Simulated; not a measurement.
# Element substitutions in TaS2

Start from TaS₂ in the CdI2 type structure (space group P-3m1, No. 164; a = 3.2751 Å, c = 5.5881 Å; layered, stacked along the Cartesian z axis).

Each row replaces one element on all its sites; cell and atoms are relaxed.

Method: PBEsol-D3(BJ) (plane waves to 420 eV, PAW, no SOC), earlier PAW set.

Candidates:
(a) S → Si
(b) S → Se
(c) Ta → Hf

Before the change:

| Item | Result |
|---|---|
| c/a ratio | 1.706 |

Question: Order them by c/a ratio, lowest first.

Answer: (c) Ta → Hf (1.572), (b) S → Se (1.760), (a) S → Si (2.112)

Stability against distortions was not tested. As relaxed here, TaSi2 is a hypothetical phase, not in the database extracts checked. For TaSe2 in this form, whether it has been made was not checked. All final runs are without spin polarisation. An odd electron count without spin: TaSi2, TaS2 and TaSe2. TaSi2 changed shape or symmetry markedly on relaxing and may have left the parent's structure type. The program warned that a D3 coordination switch lies within reach, so dispersion energies are less smooth here.

The program is a quantum-chemistry and plane-wave code.
